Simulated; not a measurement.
# ZnO: In on a Zn site

The parent structure is a 16-atom supercell of ZnO in the wurtzite structure (space group P6_3mc, No. 186; a = 3.235 Å, c = 5.211 Å) at its relaxed geometry.

It is then changed as follows: a neutral In on a Zn site, atoms relaxed at fixed cell, starting from a slightly rattled geometry.

All numbers come from Kohn–Sham DFT with the r2SCAN functional, run with PAW and 500 eV plane waves, no SOC. Settings: 6×6×6 k-points, 0.01 eV Fermi–Dirac smearing.

```json
{
 "largest_displacement_of_a_host_atom_from_its_site_in_the_perfect_cell": "0.17 Å",
 "mean_distance_from_the_defect_site_to_its_nearest_host_atoms": "2.09 Å (base 1.97 Å)"
}
```

Cost of the whole job for the changed cell (relaxation, final SCF and bands): about 90 core-minutes (a rough figure).

The magnetic state is the one reached from the starting moments; the real material's order can differ, and small cells can't hold many antiferromagnetic ones. The cell is small, so the values are those of an ordered compound at a high defect concentration; dilute-limit values will differ. Seeded moments were not kept for In on a Zn site. The defect cell is spin-polarised and ends with 0.1 μB.
